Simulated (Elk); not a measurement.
Checking a run of Elk on SrW (Pm-3m, 2 atoms in the cell). The aim is a self-consistent single point with DFT, PBE, all-electron FP-LAPW, Elk's shipped species files, LAPW+lo basis.

Cell that was meant: a = 3.8240 Å, b = 3.8240 Å, c = 3.8240 Å, α = 90.00°, β = 90.00°, γ = 90.00°.

The input:

```
tasks
  0

xctype
  20

rgkmax
  7.5

gmaxvr
  16.0

nxoapwlo
  1

swidth
  0.00367493

maxscl
  100

scale
  7.226350495

avec
    1.0000000000    0.0000000000    0.0000000000
    0.0000000000    1.0000000000    0.0000000000
    0.0000000000    0.0000000000    1.0000000000

atoms
  2
  'Sr.in'
  1
  0.0000000000  0.0000000000  0.0000000000    0.0 0.0 0.0
  'W.in'
  1
  0.5000000000  0.5000000000  0.5000000000    0.0 0.0 0.0
```

Output (repeated stretches shortened):

```
│ Elk code version 10.2.4 │

All units are atomic (Hartree, Bohr, etc.)

│ Ground-state run starting from atomic densities │

   [... lines left out ...]
Total number of valence states :   27
Total number of core states    :   74

Total number of local-orbitals :   40

Exchange-correlation functional :     20     0     0
 Perdew-Burke-Ernzerhof, Phys. Rev. Lett. 77, 3865 (1996)
 gradient requirement :    1
 generalised gradient approximation (GGA)

Smearing type :    3
 Fermi-Dirac
Smearing width :   0.3674930000E-02
Effective electronic temperature (K) :    1160.451112

Mixing type :    3
 Broyden mixing, J. Phys. A: Math. Gen. 17, L317 (1984)

Kohn-Sham potential initialised from atomic data
│ Self-consistent loop started │
│ Loop number : 1 │
 total energy                :     -19341.5261550
│ Loop number : 2 │
 total energy                :     -19341.9665874
RMS change in Kohn-Sham potential (target) :   0.2188413190     (  0.1000000000E-05)
Absolute change in total energy (target)   :   0.4404323724     (  0.1000000000E-03)
│ Loop number : 3 │
 total energy                :     -19342.5295236
RMS change in Kohn-Sham potential (target) :   0.2056140082     (  0.1000000000E-05)
Absolute change in total energy (target)   :   0.6730443284     (  0.1000000000E-03)
   [... lines left out ...]
Absolute change in total energy (target)   :   0.3051191234E-03 (  0.1000000000E-03)
│ Loop number : 13 │
 total energy                :     -19346.2107613
RMS change in Kohn-Sham potential (target) :   0.9865652999E-06 (  0.1000000000E-05)
Absolute change in total energy (target)   :   0.1355918903E-03 (  0.1000000000E-03)
│ Loop number : 14 │
 total energy                :     -19346.2107210
RMS change in Kohn-Sham potential (target) :   0.1684396707E-06 (  0.1000000000E-05)
Absolute change in total energy (target)   :   0.7425009608E-04 (  0.1000000000E-03)
Convergence targets achieved

│ Loop number : 15 │

Energies :
 Fermi                       :     0.258637156608
 total energy                :     -19346.2107197

Density of states at Fermi energy :    362.8187024
 (states/Hartree/unit cell)

Estimated indirect band gap :   0.8677102019E-01
 from k-point      1 to k-point      1
Estimated direct band gap   :   0.8677102019E-01
 at k-point      1

Charges :
 core                        :    74.00000000
 valence                     :    38.00000000
 interstitial                :    3.491940351
 muffin-tins (core leakage)
  species :    1 (Sr)
   atom    1                 :    36.14159813     (  0.2908955643E-04)
  species :    2 (W)
   atom    1                 :    72.36646152     (  0.7909983424E-07)
 total in muffin-tins        :    108.5080596
 total calculated charge     :    111.9988291
 total charge                :    112.0000000
 error                       :   0.1170941040E-02

│ Self-consistent loop stopped │
```

Question: Can these results be used? Check the input.

Answer: The run is not sound. The fault is a single k-point for a small metallic cell. One k-point cannot sample the Fermi surface of a small cell. To fix it, use a converged k-point mesh. The run converged in 15 iterations without an error; against the sound input the free energy goes down by 2.90 eV/atom.

The sound input it was made from differs as follows (other fixes are possible):
```diff
+ngridk
+  9 9 9
+
```

With that input, the run converged in 15 iterations: free energy E − TS -526431.4180 eV; Fermi level (on the code's own zero) 6.43 eV (DFT, PBE, all-electron FP-LAPW, Elk's shipped species files, LAPW+lo basis).

On the sound input: the starting cell was generated: these elements placed on a structure prototype, without a prior relaxation; it need not be a known phase or ordering of this composition. Its lattice was rescaled by a random factor within 2.5 % of one. Spin-orbit coupling is off. Spin polarisation is off. Values depend on the basis (sphere radii, cutoffs, local orbitals), which need not be converged. The log's line on a gap gives a spacing of levels on this mesh, which the program prints for metals too.
